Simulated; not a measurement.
**SnTe: response to strain**

Consider SnTe in the rock salt structure (space group Fm-3m, No. 225; a = 6.409 Å). Axes: x, y, z lie along the cube axes.

Strains are applied to the cell and any free atomic positions relax.

Level of theory: PBE (plane waves to 420 eV, PAW, spin-orbit coupling left out).

Candidates:
(a) uniaxial strain ε_zz = −2.00 %
(b) uniaxial strain ε_zz = −0.50 %
(c) uniaxial strain ε_zz = +2.00 %

Notes on the quantities. energy relative to the base: free energy F.

Question: Order them by energy relative to the base, lowest first.

Answer: (b) uniaxial strain ε_zz = −0.50 % (+0.3 meV/atom), (c) uniaxial strain ε_zz = +2.00 % (+4.3 meV/atom), (a) uniaxial strain ε_zz = −2.00 % (+5.2 meV/atom)

Stability against distortions was not tested. The final runs are not spin-polarised.

The program is a code for electronic structure.
